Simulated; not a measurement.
**NiSb, response to strain**

Consider NiSb in the NiAs type structure (space group P6_3/mmc, No. 194; not spin-polarised; relaxed with 0.1 eV smearing).

```yaml
crystal:
  lattice:
    - [3.92100, 0.00000, 0.00000]
    - [-1.96050, 3.39569, 0.00000]
    - [0.00000, 0.00000, 5.06352]
  atoms:
    - { symbol: Ni, position: [0.00000, 0.00000, 0.00000] }
    - { symbol: Ni, position: [0.00000, 0.00000, 0.50000] }
    - { symbol: Sb, position: [0.33333, 0.66667, 0.25000] }
    - { symbol: Sb, position: [0.66667, 0.33333, 0.75000] }
```

Cartesian axes are those of the cell as printed.

Strains are applied to the cell and any free atomic positions relax; under biaxial strain the out-of-plane vector relaxes too.

Level of theory: PBEsol, without spin-orbit coupling.

Notes on the quantities. pressure: mean of the normal stresses, compression positive.

```tsv
case	pressure	volume per atom
base	0.0 GPa	16.85 Å³
biaxial strain −4.25 %, plane normal [001], relaxed out of plane	6.9 GPa	16.14 Å³
biaxial strain −2.97 %, plane normal [001], relaxed out of plane	…	16.33 Å³
biaxial strain +4.36 %, plane normal [001], relaxed out of plane	…	…
isotropic strain −0.60 %	2.4 GPa	16.55 Å³
isotropic strain +2.24 %	-7.3 GPa	18.01 Å³
uniaxial strain ε_zz = +4.45 %	-4.9 GPa	17.60 Å³
```

Task: Some entries are withheld; estimate them.

Result: 
- biaxial strain −2.97 %, plane normal [001], relaxed out of plane, pressure: 4.8 GPa
- biaxial strain +4.36 %, plane normal [001], relaxed out of plane, pressure: -5.6 GPa
- biaxial strain +4.36 %, plane normal [001], relaxed out of plane, volume per atom: 17.77 Å³

Stability against distortions was not tested. Seeded moments were not kept for the base. The final runs are not spin-polarised.
